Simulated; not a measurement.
Relaxed 72-atom cells of (Al,Ga)N in the wurtzite type, of low symmetry and near-random order, with the end members in the same type and cell. Left out are ordered and sheared cells and those that changed their type; one cell stands for each fraction.

All values below come from PBE (plane waves to 420 eV, PAW). No spin–orbit coupling; PBE gaps are too small against experiment.

| cell | fraction of Ga | volume (Å³/atom) |
|---|---|---|
| AlN | 0 | 10.64 |
| Al7Ga2N9 | 0.2222 | 10.89 |
| Al13Ga5N18 | 0.2778 | 10.95 |
| Al23Ga13N36 | 0.3611 | withheld |
| Al11Ga7N18 | 0.3889 | 11.07 |
| GaN | 1 | 11.76 |

Question: Fit y = y0 + (y1 − y0) x − b x (1 − x), with y0 and y1 the end rows to the rows shown by least squares, with x the second column and y the third, and predict the withheld row.

Answer: The fit gives b = 0.01, with a root-mean-square miss of 0.002 on the rows shown. At x = 0.3611 it predicts 11.04; the run gives 11.04, a miss of 0.00.
